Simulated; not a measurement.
## By hand: energy of configuration A over configuration B

Subject: the energy of configuration A over configuration B. The value is E(A) − E(B).

A: a layer of C (graphite, P6₃/mmc), 33 atoms, hexagonal cell of 9.86 Å (84.2 Å²), symmetry P3m1 within 0.02 Å, 2.0 Å thick under 16 Å of vacuum, in-plane vectors held at the crystal's; planes from bottom to top: C32 | Ir, its two faces unlike (dipole correction applied); added, foreign or displaced atoms, above the top plane: Ir bound to 4 C at 1.99–2.38 Å; spin state with PBE: net moment 0.7 μB a cell.

B: a layer of C (graphite, P6₃/mmc), 33 atoms, hexagonal cell of 9.86 Å (84.2 Å²), symmetry P6mm within 0.02 Å, 1.8 Å thick under 16 Å of vacuum, in-plane vectors held at the crystal's; planes from bottom to top: C32 | Ir, its two faces unlike (dipole correction applied); added, foreign or displaced atoms, above the top plane: Ir bound to 6 C at 2.28 Å; spin state with PBE: net moment 0.6 μB a cell.

Setting: static, neutral cells (PAW) whose structures rest at the PBE+D3(BJ) level. The program runs with its default PAW set. Larger cells are relaxed from a start prepared with the learned potential CHGNet, on a coarser mesh till forces fall under 0.03 eV/Å, which some starts already meet. The runs are scalar-relativistic, without spin-orbit coupling. The energies and moments are from a 3×3×1 k-mesh with 0.05 eV Fermi–Dirac smearing. The moments aren't converged with the mesh: on 2×2×1 they are 1.0 μB for A and 1.5 μB for B, so the small energy difference is rough too. No search over spin orders was made beyond those shown. Cell A has symmetry P3m1 within 0.02 Å and got no random move, so less symmetric positions, which may lie lower, weren't tried. Cell B has symmetry P6mm within 0.02 Å and got no random move, so less symmetric positions, which may lie lower, weren't tried.

Total energies of the cells in eV, at zero smearing width. They compare only within one column; the weights balance every element.

```tsv
cell	atoms	weight	PBE+D3(BJ)
A: C(0001) layer with Ir	33	+1	-19962.20042
B: C(0001) layer with Ir	33	−1	-19962.23452
```

PBE+D3(BJ): (-19962.20042) − (-19962.23452) = 0.034 eV.
